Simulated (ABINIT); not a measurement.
**A self-consistent single point of a sheet of CdI2 (3 atoms in the cell) with ABINIT**

Level of theory: PBE, PAW (JTH v2.0 PBE PAW) (plane waves; ABINIT).

Input as run:

```
# CdI2, JTH v2.0 PBE PAW
pp_dirpath "./"
pseudos "Cd.GGA_PBE-JTH.xml, I.GGA_PBE-JTH.xml"
acell 4.2400000000 4.2400002494 17.4473560000 Angstrom
rprim
         1.0000000000    0.0000000000    0.0000000000
        -0.4999999706    0.8660254208    0.0000000000
         0.0000000000    0.0000000000    1.0000000000
natom 3
ntypat 2
znucl 48 53
typat 1 2 2
xcart
         0.0240174800   -0.0394110179    8.7682908893
        -0.0014861200    2.4497364363   10.3330744595
         2.0974686400    1.2616225816    7.0696686512
      Angstrom
ecut 20
pawecutdg 40
pawxcdev 0
ixc 11
occopt 3
tsmear 0.00367493
nband 18
kptopt 1
ngkpt 6 6 1
nshiftk 1
shiftk 0 0 0
nstep 50
toldfe 1.0e-09
diemac 20
prtwf 0
prtden 0
enunit 2
```

Output, abridged:

```
 Symmetries : space group P1 (#  1); Bravais aP (primitive triclinic)

 -outvars: echo values of preprocessed input variables --------
            acell      8.0124388034E+00  8.0124392747E+00  3.2970724583E+01 Bohr
           diemac      2.00000000E+01
             ecut      2.00000000E+01 Hartree
           enunit           2
              ixc          11
         kptrlatt        6    0    0      0    6    0      0    0    1
          kptrlen      4.80746328E+01
            natom           3
            nband          18
            ngfft          36      36     135
          ngfftdg          48      48     192
             nkpt          20
            nstep          50
             nsym           1
           ntypat           2
           occopt           3
        pawecutdg      4.00000000E+01 Hartree
         pawxcdev           0
            rprim      1.0000000000E+00  0.0000000000E+00  0.0000000000E+00
                      -4.9999997060E-01  8.6602542080E-01  0.0000000000E+00
                       0.0000000000E+00  0.0000000000E+00  1.0000000000E+00
          spgroup           1
           toldfe      1.00000000E-09 Hartree
           tsmear      3.67493000E-03 Hartree
            typat      1  2  2
           useylm           1
             xred      2.9799999797E-04 -1.0733000004E-02  5.0255700000E-01
                       3.3322400000E-01  6.6714899998E-01  5.9224300000E-01
                       6.6647799999E-01  3.4358399997E-01  4.0520000000E-01
            znucl       48.00000   53.00000

== DATASET  1 ==================================================================

 Exchange-correlation functional for the present dataset will be:
  GGA: Perdew-Burke-Ernzerhof functional - ixc=11
 Citation for XC functional:
  J.P.Perdew, K.Burke, M.Ernzerhof, PRL 77, 3865 (1996)

 Real(R)+Recip(G) space primitive vectors, cartesian coordinates (Bohr,Bohr^-1):
 R(1)=  8.0124388  0.0000000  0.0000000  G(1)=  0.1248059  0.0720567  0.0000000
 R(2)= -4.0062194  6.9389761  0.0000000  G(2)=  0.0000000  0.1441135  0.0000000
 R(3)=  0.0000000  0.0000000 32.9707246  G(3)=  0.0000000  0.0000000  0.0303299
 Unit cell volume ucvol=  1.8331103E+03 bohr^3
 Angles (23,13,12)=  9.00000000E+01  9.00000000E+01  1.19999998E+02 degrees

 Coarse grid specifications (used for wave-functions):

 getcut: wavevector=  0.0000  0.0000  0.0000  ngfft=  36  36 135
         ecut(hartree)=     20.000   => boxcut(ratio)=   2.01881

 Fine grid specifications (used for densities):

 getcut: wavevector=  0.0000  0.0000  0.0000  ngfft=  48  48 192
         ecut(hartree)=     40.000   => boxcut(ratio)=   2.04540

   4.99463825E+03                                ecore*ucvol(ha*bohr**3)

_setup2: Arith. and geom. avg. npw (full set) are    7831.361    7831.298

--- !BeginCycle
solver: {iscf: 17, nstep: 50, nline: 4, wfoptalg: 10, }
tolerances: {toldfe: 1.00E-09, }
...

     iter   Etot(hartree)      deltaE(h)  residm     nres2
 ETOT  1  -70.827099451164    -7.083E+01 1.510E-01 2.003E+00
 ETOT  2  -70.943814121547    -1.167E-01 3.377E-03 6.242E-01
 ETOT  3  -70.941773148086     2.041E-03 1.138E-03 1.004E-01
 ETOT  4  -70.941753801022     1.935E-05 2.444E-04 1.120E-02
 ETOT  5  -70.941767933120    -1.413E-05 2.814E-04 3.717E-04
 ETOT  6  -70.941776522190    -8.589E-06 3.595E-04 1.062E-04
   [... 20 lines left out ...]
 ETOT 27  -70.941794852635    -2.508E-09 2.371E-06 2.641E-10
 ETOT 28  -70.941794854492    -1.857E-09 1.897E-06 1.549E-10
 ETOT 29  -70.941794855663    -1.171E-09 1.809E-06 9.257E-11
 ETOT 30  -70.941794855984    -3.213E-10 1.456E-06 6.715E-11
 ETOT 31  -70.941794856412    -4.281E-10 1.376E-06 2.381E-11

 At SCF step   31, etot is converged :
  for the second time, diff in etot=  4.281E-10 < toldfe=  1.000E-09

 Cartesian components of stress tensor (hartree/bohr^3)
  sigma(1 1)= -4.31115804E-05  sigma(3 2)= -1.36046801E-06
  sigma(2 2)= -4.16392709E-05  sigma(3 1)= -1.09356674E-07
  sigma(3 3)= -4.42867673E-05  sigma(2 1)=  7.30847518E-07

 ----iterations are completed or convergence reached----

 reduced coordinates (array xred) for    3 atoms
       0.000297999998     -0.010733000004      0.502557000000
       0.333223999997      0.667148999981      0.592243000000
       0.666477999991      0.343583999975      0.405200000000
 cartesian forces (eV/Angstrom) at end:
    1     -0.09841256881801     0.18029466773400    -0.42103497734888
    2      0.05306773998314    -0.07326773603060     0.90122129777328
    3      0.04534482883487    -0.10702693170340    -0.48018632042440
 frms,max,avg= 3.7770295E-01 9.0122130E-01   1.412E-04 -1.765E-04 -4.549E-04 e/A
 length scales=  8.012438803435  8.012439274733 32.970724582959 bohr
              =  4.240000000000  4.240000249400 17.447356000000 angstroms
 Fermi (or HOMO) energy (hartree) =  -0.13354   Average Vxc (hartree)=  -0.14051
 Eigenvalues (hartree) for nkpt=  20  k points:
 kpt#   1, nband= 18, wtk=  0.02778, kpt=  0.0000  0.0000  0.0000 (reduced coord)
  -0.63175   -0.60441   -0.46419   -0.46408   -0.45836   -0.45519   -0.45515   -0.30478
  -0.21203   -0.20089   -0.20074   -0.18428   -0.18306   -0.07279   -0.01969    0.02987
   0.03656    0.04449
      occupation numbers for kpt#   1
   2.00000    2.00000    2.00000    2.00000    2.00000    2.00000    2.00000    2.00000
   2.00000    2.00000    2.00000    2.00000    2.00000    0.00000    0.00000    0.00000
   0.00000    0.00000
 prteigrs : prtvol=0 or 1, do not print more k-points.

 Fermi (or HOMO) energy (eV) =  -3.63387   Average Vxc (eV)=  -3.82340
 Eigenvalues (   eV  ) for nkpt=  20  k points:
 kpt#   1, nband= 18, wtk=  0.02778, kpt=  0.0000  0.0000  0.0000 (reduced coord)
 -17.19075  -16.44684  -12.63136  -12.62833  -12.47248  -12.38635  -12.38523   -8.29335
  -5.76962   -5.46653   -5.46230   -5.01458   -4.98124   -1.98077   -0.53582    0.81289
   0.99482    1.21058
 prteigrs : prtvol=0 or 1, do not print more k-points.

--- !EnergyTerms
comment             : Components of total free energy in Hartree
kinetic             :  1.97527382339268E+01
hartree             :  1.25308946178613E+02
xc                  : -1.17330430441903E+01
Ewald energy        :  6.19594380810938E+01
psp_core            :  2.72467953956256E+00
local_psp           : -2.67547415461729E+02
spherical_terms     : -1.40714029505219E+00
internal            : -7.09417967677754E+01
'-kT*entropy'       : -7.55062720105366E-08
total_energy        : -7.09417968432817E+01
total_energy_eV     : -1.93042446562067E+03
...

-Cartesian components of stress tensor (GPa)         [Pressure=  1.2655E+00 GPa]
- sigma(1 1)= -1.26838627E+00  sigma(3 2)= -4.00263442E-02
- sigma(2 2)= -1.22506944E+00  sigma(3 1)= -3.21738388E-03
- sigma(3 3)= -1.30296146E+00  sigma(2 1)=  2.15022727E-02

 Calculation completed.
```

The run converged in 31 iterations.

The starting cell was generated: these elements placed on a structure prototype, without a prior relaxation; it need not be a known phase or ordering of this composition. Its atoms were displaced at random.

Cost on one core of a shared machine: roughly 9 min.
